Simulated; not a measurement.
Effective masses and thermopower of InP under load (space group R3m)

Given:

```xyz
2
Lattice="-0.0228 2.9229 2.9229 2.9229 -0.0228 2.9229 2.9229 2.9229 -0.0228" Properties=species:S:1:pos:R:3 pbc="T T T"
In    -0.0040    -0.0040    -0.0040
P      1.4598     1.4598     1.4598
```

The numbers are results of PBEsol with spin-orbit coupling, rigid bands (plane waves, PAW), not measurements. Condition of this run: uniaxial stress along [111] of 1 GPa (compression positive) (the target of the relaxation). How the cell was made: cell and atoms relaxed with PBEsol, then loaded as said.

The band gap is 0.53 eV. The electron conductivity mass (300 K, dilute) comes out as 0.058 mₑ and the hole conductivity mass (300 K, dilute) is 0.42 mₑ along a cubic axis; under this load holes are lighter along [111] and heavier across it. The effective density of states N_c (300 K) is 3.1e17 cm⁻³ and the effective density of states N_v (300 K) is 1.1e19 cm⁻³. The density-of-states mass, electrons is 0.054 mₑ. The density-of-states mass, holes is 0.58 mₑ and the Seebeck coefficient, n-type 1e19 cm⁻³, 300 K is -44 μV/K. The Seebeck coefficient, p-type 1e19 cm⁻³, 300 K is 285 μV/K and the best p-type power factor at 300 K for τ = 10 fs (best axis; densities from 1e16 to 1e21 cm⁻³ tried, whether or not they can be reached) is 13.0 μW/(cm·K²) at 3e20 cm⁻³.

Rigid bands; masses and Seebeck coefficients take one relaxation time τ for all states and one kind of carrier; polarons and phonon drag are left out.
